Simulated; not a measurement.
# Pt: biaxial strain −1.25 %, plane normal [111], relaxed out of plane

Take Pt in the fcc (Cu type) structure (space group Fm-3m, No. 225; a = 3.972 Å; relaxed with 0.1 eV smearing) as the base. Axes: x, y, z lie along the cube axes.

Perturbation: compressive biaxial strain of 1.25 % in the plane normal to [111], as in epitaxy on a mismatched substrate; the out-of-plane cell vector and the atoms relax.

Method: PBE, without spin-orbit coupling. Γ-centred 28×28×28 mesh, Fermi–Dirac width 0.1 eV.

```json
[
 {"quantity": "volume per atom", "base": "15.67 Å³", "changed": "15.51 Å³", "shift": "-0.16 Å³"},
 {"quantity": "space group", "base": "Fm-3m (No. 225)", "changed": "R-3m (No. 166)", "shift": "–"},
 {"quantity": "shortest interatomic distance", "base": "2.809 Å", "changed": "2.774 Å", "shift": "-0.035 Å"},
 {"quantity": "energy relative to the base (free energy F)", "base": "0 meV/atom", "changed": "+5.0 meV/atom", "shift": "+5.0 meV/atom"},
 {"quantity": "band gap", "base": "zero", "changed": "zero", "shift": "–"},
 {"quantity": "out-of-plane strain", "base": "–", "changed": "+1.49 %", "shift": "–"},
 {"quantity": "ratio −ε⊥/ε∥", "base": "–", "changed": "1.19", "shift": "–"}
]
```

Final structure (turned so that z lies along the plane normal):

```
CELL_PARAMETERS angstrom
      2.77356     0.00000     0.00000
      1.38678     2.40198     0.00000
      1.38678    -0.80066     2.32742
ATOMIC_POSITIONS crystal
  Pt 0.00000 0.00000 0.00000
```

Cost of the whole job for the changed cell (relaxation, final SCF and bands): very roughly 90 core-seconds.

Stability against distortions was not tested. All final runs are without spin polarisation.
